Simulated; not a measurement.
## Stacking variants in SiTe2

The parent structure is SiTe2 in the CdI2 type structure (space group P-3m1, No. 164; a model cell; layered, stacked along the Cartesian z axis).

```
SiTe2
1.0
    3.78569     0.00000     0.00000
   -1.89284     3.27850     0.00000
    0.00000     0.00000     6.75353
Si Te
1 2
Direct
  0.00000   0.00000   0.00000
  0.33333   0.66667   0.23835
  0.66667   0.33333   0.76165
```

Each stacking is fully relaxed; a/√3 is a third of the long diagonal of a hexagonal layer's cell, and shifts in brackets are in units of the in-plane vectors.

Calculations: r2SCAN+rVV10 (plane waves to 500 eV, PAW, no SOC).

Notes on the quantities. energy relative to the base: σ→0; to 0.01 eV only: unlike meshes or grids.

```csv
case,density,energy relative to the base,shortest interatomic distance
base,5.61 g/cm³,0.00 eV/atom,2.714 Å
"one layer a cell, next layer shifted by a/√3 one way, start R-3m",5.56 g/cm³,+0.01 eV/atom,2.714 Å
"one layer a cell, next layer shifted by a/√3 the other way, start R-3m",5.18 g/cm³,+0.03 eV/atom,2.711 Å
"two layers a cell, second shifted by a/√3 one way, start P-3m1",5.37 g/cm³,+0.02 eV/atom,2.712 Å
"two layers a cell, second turned by 180° and shifted by a/√3 one way, start P6_3mc",5.64 g/cm³,0.00 eV/atom,2.714 Å
"two layers a cell, second turned by 180° and not shifted, start P6_3/mmc",5.16 g/cm³,+0.03 eV/atom,2.711 Å
```

Whether these cells are dynamically stable was not tested. All final runs are without spin polarisation.

The program is an electronic-structure code.
